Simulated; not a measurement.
Consider LiH in the rock salt structure (space group Fm-3m, No. 225; a = 4.0071 Å). Axes: x, y, z lie along the cube axes.

(Cell as relaxed with PBE.)

Levels (PAW): PBE (420 eV, without spin-orbit coupling); r2SCAN (500 eV, spin-orbit coupling left out).

Each level relaxes its own structure.

```csv
base,PBE,r2SCAN
volume per atom,8.04 Å³,8.03 Å³
lattice parameter a,4.007 Å,4.005 Å
band gap,2.98 eV,3.63 eV
```

The change: the cell is compressed by 2.18 % along y with no lateral relaxation; the atoms relax in the strained cell.

| quantity | PBE | r2SCAN |
|---|---|---|
| band gap | 2.76 eV | … |
| stress (xx, yy, zz, yz, xz, xy; compression positive) | (0.29, 1.99, 0.29, 0.00, 0.00, 0.00) GPa | … |
| electron mass | 0.12 mₑ along k, 1.0 mₑ across (at X) | … |
| energy relative to the base (free energy F) | +1.1 meV/atom | … |

Q: Predict the r2SCAN column.

A: 
- band gap, r2SCAN: 3.40 eV
- stress (xx, yy, zz, yz, xz, xy; compression positive), r2SCAN: (0.28, 2.01, 0.28, 0.00, 0.00, 0.00) GPa
- electron mass, r2SCAN: 0.13 mₑ along k, 0.98 mₑ across (at X)
- energy relative to the base (free energy F), r2SCAN: +1.1 meV/atom

PBE's band gap lies 0.64 eV below r2SCAN's; the two agree on the energy relative to the base. Neither level is exact; r2SCAN is the comparison here, not a measurement.

Masses are band curvatures over ±0.01 Å⁻¹ around the edge. Along k means along the line from Γ to the band edge. Whether these cells are dynamically stable was not tested.
